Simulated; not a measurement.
Electronic density of states of amorphous silicon (Si$_{72}$), density 2.34 g/cm³, on a 2×2×2 Γ-centred mesh with a Gaussian width of 0.1 eV; energies count from the Fermi level, whose place inside the gap is arbitrary. Cell and mesh are small, so fine structure isn't converged. Level of theory: PBE, scalar-relativistic without spin-orbit coupling (plane waves to 420 eV, PAW). Sampling: a 2×2×2 Γ-centred mesh; Fermi-Dirac width 0.05 eV; no spin polarisation. So small a spacing is near the smearing width and the bands' dispersion over the mesh, so it is a value of this cell and mesh.

Preparation: random packing, a CHGNet melt and quench, and a DFT relaxation. The hot cell started wider than the set density and was brought back towards it in steps. It is the lowest in DFT energy of 2 quenches. It is a model cell: composition and starting density were chosen by hand, and all elements were melted together. No dispersion term was used. A short ab initio anneal came between quench and relaxation. Its density started from a set value of 2.34 and ended at 2.34 g/cm³. Cooling (nominally 58 K/ps over its main leg) ran many orders faster than in experiment, which tends to leave more defects and strain. A cell of this size samples the disorder only roughly. The volume was held where the preparation left it, at a PBE pressure of 1.2 GPa. Stress components on the final sampling reach 2.0 GPa. On a 2×2×2 Γ-centred mesh force components of up to 0.18 eV/Å stay, since the relaxation ran on one k-point at (1/4, 1/4, 1/4).

(E - EF (eV), states/(eV atom)): (-12.00, 0.11); (-11.90, 0.09); (-11.80, 0.09); (-11.70, 0.13); (-11.60, 0.15); (-11.50, 0.19); (-11.40, 0.22); (-11.30, 0.21); (-11.20, 0.24); (-11.10, 0.22); (-11.00, 0.20); (-10.90, 0.17); (-10.80, 0.15); (-10.70, 0.19); (-10.60, 0.23); (-10.50, 0.22); (-10.40, 0.27); (-10.30, 0.34); (-10.20, 0.34); (-10.10, 0.32); (-10.00, 0.27); (-9.90, 0.27); (-9.80, 0.30); (-9.70, 0.26); (-9.60, 0.25); (-9.50, 0.27); (-9.40, 0.29); (-9.30, 0.29); (-9.20, 0.27); (-9.10, 0.25); (-9.00, 0.27); (-8.90, 0.26); (-8.80, 0.25); (-8.70, 0.25); (-8.60, 0.27); (-8.50, 0.27); (-8.40, 0.27); (-8.30, 0.27); (-8.20, 0.28); (-8.10, 0.28); (-8.00, 0.29); (-7.90, 0.26); (-7.80, 0.23); (-7.70, 0.25); (-7.60, 0.23); (-7.50, 0.29); (-7.40, 0.30); (-7.30, 0.28); (-7.20, 0.32); (-7.10, 0.37); (-7.00, 0.30); (-6.90, 0.23); (-6.80, 0.21); (-6.70, 0.20); (-6.60, 0.23); (-6.50, 0.26); (-6.40, 0.26); (-6.30, 0.25); (-6.20, 0.30); (-6.10, 0.30); (-6.00, 0.22); (-5.90, 0.26); (-5.80, 0.29); (-5.70, 0.26); (-5.60, 0.23); (-5.50, 0.25); (-5.40, 0.31); (-5.30, 0.33); (-5.20, 0.31); (-5.10, 0.31); (-5.00, 0.30); (-4.90, 0.34); (-4.80, 0.34); (-4.70, 0.32); (-4.60, 0.37); (-4.50, 0.35); (-4.40, 0.38); (-4.30, 0.40); (-4.20, 0.42); (-4.10, 0.45); (-4.00, 0.42); (-3.90, 0.43); (-3.80, 0.46); (-3.70, 0.48); (-3.60, 0.48); (-3.50, 0.46); (-3.40, 0.46); (-3.30, 0.49); (-3.20, 0.50); (-3.10, 0.49); (-3.00, 0.52); (-2.90, 0.57); (-2.80, 0.57); (-2.70, 0.58); (-2.60, 0.59); (-2.50, 0.60); (-2.40, 0.58); (-2.30, 0.53); (-2.20, 0.53); (-2.10, 0.56); (-2.00, 0.60); (-1.90, 0.61); (-1.80, 0.55); (-1.70, 0.53); (-1.60, 0.53); (-1.50, 0.48); (-1.40, 0.44); (-1.30, 0.44); (-1.20, 0.41); (-1.10, 0.41); (-1.00, 0.41); (-0.90, 0.36); (-0.80, 0.34); (-0.70, 0.37); (-0.60, 0.35); (-0.50, 0.32); (-0.40, 0.25); (-0.30, 0.17); (-0.20, 0.12); (-0.10, 0.13); (0.00, 0.12); (0.10, 0.17); (0.20, 0.21); (0.30, 0.23); (0.40, 0.21); (0.50, 0.25); (0.60, 0.31); (0.70, 0.36); (0.80, 0.37); (0.90, 0.37); (1.00, 0.40); (1.10, 0.43); (1.20, 0.45); (1.30, 0.47); (1.40, 0.48); (1.50, 0.44)

The gap on this mesh is 0.10 eV; the broadening fills part of it in the curve.
